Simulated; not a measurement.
Take NaF in the rock salt structure (space group Fm-3m, No. 225; a = 4.701 Å) as the base. Axes: x, y, z lie along the cube axes.

Method: PBE, PAW, cutoff 420 eV, spin-orbit coupling left out.

Strains are applied to the cell and any free atomic positions relax.

One change was made to it. Results:

| quantity | base | after |
|---|---|---|
| band gap | 6.09 eV | 6.19 eV |
| energy relative to the base (free energy F) | 0 meV/atom | +1.6 meV/atom |
| gap character | direct at Γ | direct at Γ |
| shortest interatomic distance | 2.351 Å | 2.304 Å |

Q: Which of these changes matches the shifts?
(A) uniaxial strain ε_zz = +2.00 %
(B) uniaxial strain ε_zz = −2.50 %
(C) uniaxial strain ε_zz = −2.00 %

A: C, uniaxial strain ε_zz = −2.00 %. For comparison, the shortest interatomic distance in the other runs: uniaxial strain ε_zz = +2.00 % gives 2.351 Å; uniaxial strain ε_zz = −2.50 % gives 2.292 Å.

Whether these cells are dynamically stable was not tested. Labels are those of the standard path for the cell's own space group.
